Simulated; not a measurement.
Consider the surface energy of the Ca(111) slab, the mean of its two faces. Reaction: 16 Ca (fcc) → cell A.

A: a slab of Ca (fcc, Fm-3m) cut along (111), 16 atoms, hexagonal cell of 3.91 Å (13.2 Å²), symmetry P-3m1, 47.7 Å thick under 16 Å of vacuum, in-plane vectors held at the crystal's; planes from bottom to top: Ca × 16; all atoms within 0.5 Å of the crystal's sites, so no reconstruction; spin state with PBE: run without spin.

Method: PAW, neutral cells at 0 K with nuclei at rest, on structures from PBE. The program runs with its default PAW set. Other levels take these structures. The lattices are those relaxed with PBE, so at other levels the solids can be strained, which adds to the spread. A dispersion term (D3(BJ), or D4 for r2SCAN) was computed beside these levels and is taken off wherever the name lacks it.

Measured surface energy, not of this face alone: 0.50 J/m² (estimated from liquid surface tension; average face; as tabulated in arXiv:cond-mat/0110236). It is no value for one ideal face, so it sets the scale and ranks no level.

**Question.** What do the levels (PBE, LDA, PBEsol, RPBE, r2SCAN) give beside the measured value?

**Answer.** 
```
Level   computed (J/m²)  computed less measured
------  ---------------  ----------------------
PBE                0.47                   -0.03
LDA                0.51                    0.01
PBEsol             0.50                    0.00
RPBE               0.43                   -0.07
r2SCAN             0.51                    0.01
```

The levels span 0.08 J/m², from RPBE (0.43) to LDA (0.51).
